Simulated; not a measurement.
Sensitivity of a calculation on a (001) slab of SnSe (cut from a parent of space group no. 62; 16 atoms in the cell) to its settings

```
SnSe
1.0
    4.14110     0.00000     0.00000
    0.00000    11.70645     0.00000
    0.00000     0.00000    18.86460
Sn Se
8 8
Direct
  0.75000   0.61879   0.32812
  0.25000   0.38121   0.38965
  0.25000   0.88121   0.45272
  0.75000   0.11879   0.26505
  0.75000   0.61879   0.57731
  0.25000   0.38121   0.63884
  0.25000   0.88121   0.70191
  0.75000   0.11879   0.51424
  0.25000   0.14855   0.36117
  0.75000   0.85145   0.35659
  0.75000   0.35145   0.48576
  0.25000   0.64855   0.48119
  0.25000   0.14855   0.61036
  0.75000   0.85145   0.60579
  0.75000   0.35145   0.73495
  0.25000   0.64855   0.73038
```

Base run A: PBEsol, PAW files made with PBE, self-consistent single point.

Its settings: basis.ecutwfc = 420 eV; kpoints.mp_grid.grid = 4 2 1; hamiltonian.xc = pbesol; hamiltonian.pseudopotentials = {kind: paw} (the program's default PAW files); scf.occupations.method = methfessel_paxton; scf.occupations.width = 0.1 eV.

The starting cell comes from a database of computed structures (which also holds hypothetical and non-ambient phases and stackings), without a prior relaxation at this level. The slab is cut from that crystal, and its faces are unrelaxed. Its lattice was rescaled in the plane by a random factor within 2.5 % of one. Spin polarisation is off, though cut faces can carry moments; the slab shows no gap. The two faces of this cut differ, and no dipole correction was used. In the base run, forces exceed 1 eV/Å. Without a gap this mesh is coarse (it stands for a supercell whose shortest in-plane vector is 17 Å).

ΔF is the free energy per atom less that of run A. 

Run A gave: largest force (eV/Å) 1.220; k-points 6.

Runs:
- B: kpoints.mp_grid.grid: 4 2 1 → 2 1 1
- C: scf.convergence.dr2_threshold: default (1e-07 eV) → 1e-08 eV
- D: vacuum of 4 angstrom (first run: 10 Å)
- E: scf.mixing.algorithm: default (the program chose MSR1) → broyden; scf.mixing.beta: default → 0.2
- F: scf.mixing.algorithm: default (the program chose MSR1) → msr1; scf.mixing.ndim: default → 12
- G: scf.mixing.preconditioner: default (the program chose LDOS) → kerker; scf.mixing.q_tf: default → 1.5

Problem. What does run D change against A?

Solution. The free energy drops by 18.7 meV/atom and the largest force goes from 1.220 to 1.086 eV/Å.

```json
[
 {"run": "A", "ΔF (meV/atom)": "0.00", "largest force (eV/Å)": "1.220", "k-points": "6"},
 {"run": "B", "ΔF (meV/atom)": "63.3", "largest force (eV/Å)": "1.293", "k-points": "2"},
 {"run": "C", "ΔF (meV/atom)": "0.00", "largest force (eV/Å)": "1.220", "k-points": "6"},
 {"run": "D", "ΔF (meV/atom)": "-18.7", "largest force (eV/Å)": "1.086", "k-points": "6"},
 {"run": "E", "ΔF (meV/atom)": "0.00", "largest force (eV/Å)": "1.220", "k-points": "6"},
 {"run": "F", "ΔF (meV/atom)": "0.00", "largest force (eV/Å)": "1.220", "k-points": "6"},
 {"run": "G", "ΔF (meV/atom)": "0.00", "largest force (eV/Å)": "1.220", "k-points": "6"}
]
```

Keys are those of the program.
